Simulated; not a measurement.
We look at the formation energy of Li(BC)2 (P-3m1) from the elements. Reaction: 2 B (R-3m) + 2 C (graphite) + Li (bcc) → Li(BC)2 (P-3m1). A negative value means that the right-hand side lies lower. The value is per atom of the solid.

Li(BC)2 (P-3m1), 5 atoms in the cell; this is a cell whose start was taken from, or built on, an entry of a structure database, and that this text hasn't matched to a measured one, k-point mesh 18×18×6 on the run's own vectors.
```yaml
crystal:
  lattice:
    - [2.70370, 0.00000, 0.00000]
    - [-1.35185, 2.34147, 0.00000]
    - [0.00000, 0.00000, 6.33158]
  atoms:
    - { symbol: Li, position: [0.00000, 0.00000, 0.50000] }
    - { symbol: B, position: [0.33333, 0.66667, 0.22352] }
    - { symbol: B, position: [0.66667, 0.33333, 0.77648] }
    - { symbol: C, position: [0.33333, 0.66667, 0.76639] }
    - { symbol: C, position: [0.66667, 0.33333, 0.23361] }
```

B (R-3m), 12 atoms in the cell, k-point mesh 8×8×8 on the run's own vectors. Conventional cell: a = b = 4.861 Å, c = 12.462 Å, α = β = 90.00°, γ = 120.00°.

C (graphite, P6₃/mmc), 4 atoms in the cell, k-point mesh 18×18×6 on the run's own vectors. Conventional cell: a = 2.465 Å, b = 2.465 Å, c = 6.742 Å, α = 90.00°, β = 90.00°, γ = 120.00°.

Li (bcc, Im-3m), 1 atom in the cell, k-point mesh 24×24×24 on the run's own vectors. Conventional cell: a = b = c = 3.3221 Å, α = β = γ = 90.00°.

Computed with an electronic-structure code (plane waves, PAW), the program's default PAW set, cutoff 420 eV, 500 eV for r2SCAN. The structures are at rest with PBE+D3(BJ); other levels are single points on them. Neutral cells; Fermi-Dirac smearing of at most 0.10 eV in the solids, energies taken to zero width. The lattices are those relaxed with PBE+D3(BJ), so at other levels the solids can be strained, which adds to the spread. A dispersion term (D3(BJ), or D4 for r2SCAN) was computed beside these levels and is taken off wherever the name lacks it. Nuclei at rest; no vibrational terms. No structure search was made; lower ones may exist.

**Question.** What is the computed value (r2SCAN)?

**Answer.** -0.04 eV/atom, for 2 B (R-3m) + 2 C (graphite) + Li (bcc) → Li(BC)2 (P-3m1).

**Question.** What do the other levels give, and how wide is the spread?

**Answer.** 
| Functional | value (eV/atom) | less r2SCAN |
|---|---|---|
| PBE | 0.00 | 0.04 |
| PBE+D3(BJ) | -0.01 | 0.03 |

The levels shown span 0.04 eV/atom, from r2SCAN (-0.04) to PBE (0.00).

The program is a first-principles code.
